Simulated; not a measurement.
S vacancy + S vacancy (V_S+V_S) in monolayer 1T SnS2 (start: the S site; S 3.65 Å away; 48-site cell, 3×3×1 Γ-centred sampling), charge 0. Level of theory: PBE, PAW (plane waves to 420 eV).

```
Quantity                                               Result
--------------------------------------------  ---------------
total energy of the defect cell               -123465.6862 eV
total energy of the perfect cell              -125271.6476 eV
μ(S) in S8 molecule in a box, atoms added −2     -902.0501 eV
Δμ(S), S-rich                                        0.000 eV
```

Question: Work out the formation energy.

Answer: E_f = E(defect) − E(perfect) − Σ n μ = 1805.961 − (1804.100) = 1.86 eV.
